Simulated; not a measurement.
rock salt AlN, (001) cell, strained to AlN -3.0% (AlN held in this type, which need not be the stable form; held in plane at the lattice of AlN strained by -3 %): strain -3.00 and -3.00 % in plane, +2.62 % along the normal after relaxing.

```xyz
4
Lattice="2.7920 0.0000 0.0000 0.0000 2.7920 0.0000 0.0000 0.0000 4.1770" Properties=species:S:1:pos:R:3 pbc="T T T"
Al     0.0000     0.0000     0.0000
N      1.3960     1.3960     0.0000
Al     1.3960     1.3960     2.0885
N      0.0000     0.0000     2.0885
```

Methods: PBE (plane waves to 420 eV, PAW); HSE06 (plane waves to 420 eV, PAW). Geometries and values that name no level are of the first. No spin–orbit coupling; PBE gaps are too small against experiment. Its k-point mesh 11×11×8, Fermi–Dirac width 0.01 eV. HSE06 ran on meshes of its own (7×7×5); its edges and gaps are taken over the mesh and over extra points off it, mostly where PBE has its edges.

All levels ran on one geometry.

```tsv
level	mesh	gap (eV)	valence edge over the mean potential (eV)	conduction edge (eV)
PBE	11×11×8	4.40	7.36	11.76
HSE06	7×7×5	…	…	…
```

Q: Complete the blanks.

A: 
- HSE06, gap (eV): 5.74
- HSE06, valence edge over the mean potential (eV): 6.54
- HSE06, conduction edge (eV): 12.28
